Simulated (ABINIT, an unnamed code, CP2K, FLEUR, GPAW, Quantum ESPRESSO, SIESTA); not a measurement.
# One structure in several programs: ZnO (P6_3mc, 4 atoms in the cell)

Self-consistent single point.

```xyz
4
Lattice="3.2374 0.0000 0.0000 -1.6187 2.8036 0.0000 0.0000 0.0000 5.2221" Properties=species:S:1:pos:R:3 pbc="T T T"
Zn     1.6187     0.9345     2.6141
Zn     0.0000     1.8691     0.0031
O      1.6187     0.9345     4.5940
O      0.0000     1.8691     1.9829
```

All programs got the same cell, k-point mesh and kind of occupations (in the unnamed code's words: kpoints.mp_grid.grid = 8 8 5; scf.occupations.method = fermi_dirac; scf.occupations.width = 0.02 eV); potentials, basis and cutoffs are each program's usual ones.

```tsv
code	model	pressure (GPa)	largest force (eV/Å)	gap on the mesh (eV)	k-points	cutoff
unnamed code	PBE, PAW files	5.14	0.002	0.798	30	default
ABINIT	PBE, PAW (JTH v2.0 PBE PAW)	4.82	0.004	0.794	30	30 Ha
CP2K	PBE, GPW, DZVP-MOLOPT-SR-GTH basis, GTH-PBE potentials (GTH_POTENTIALS)	7.47	0.044	0.801	162	grid 600 Ry
Quantum ESPRESSO	PBE, GBRV 1.5 ultrasoft (PBE) pseudopotentials	5.57	0.003	0.821	30	50 Ry
FLEUR	PBE, all-electron FLAPW (FLEUR), scalar-relativistic valence	–	0.005	0.830	30	Kmax 4.7 1/bohr
GPAW	PBE, GPAW PAW datasets PBE (gpaw-data 1.0.1)	–	0.001	0.792	30	950 eV
SIESTA	GGA PBE, numerical atomic orbitals DZP, PseudoDojo PBE standard norm-conserving potentials (rewritten from UPF to PSML)	-0.94	0.047	1.129	168	grid 300 Ry
```

A dash marks a value that a program does not give, or that is left out as unsure.

Gaps are read on the mesh.

The spread over the programs that give each value: pressure within 8.41 GPa; largest force within 0.046 eV/Å; gap on the mesh within 0.337 eV.

The starting cell comes from a database of computed structures (which also holds hypothetical and non-ambient phases and stackings), without a prior relaxation at this level. On the unnamed code's run: In the base run, with a pressure of about 6 GPa the cell is away from its equilibrium volume at this level.

Problem. Why do the programs differ, and what cannot be compared?

Solution. Differences of this kind can come from the potentials, where these differ, and from what each basis and cutoff leave unconverged. The valence holds different numbers of electrons (unnamed code 36, ABINIT 36, CP2K 36, Quantum ESPRESSO 52, FLEUR 36, GPAW 36, SIESTA 52). The zero of total energies and Fermi levels follows the potentials and each program's conventions, so they are not compared here. CP2K and SIESTA use small atom-centred bases, whose incompleteness enters pressures, forces and empty levels differently from a plane-wave cutoff. FLEUR treats all electrons, but the usual bases taken here (sphere radii, linearisation, local orbitals, empty states) were not tested for convergence, so the values are no reference for the others. The unnamed code's pressure is given at a fixed set of plane waves, as the other plane-wave codes print theirs; with its correction for the finite basis it is 5.62 GPa (the shift of 0.48 GPa shows how far the cutoff is from converged). The pressure of GPAW is left out: its cutoff lies under the one at which its stress was checked. The programs reduce the same mesh by symmetry to different extents, which changes the work and not the result. In the pressure, CP2K (by 2.33) and SIESTA (by 6.08) lie more than 1 GPa from the median of the plane-wave programs. In the gap, SIESTA (by 0.333) lies more than 0.12 eV from the median of the plane-wave programs.

Keys are those of the unnamed code.
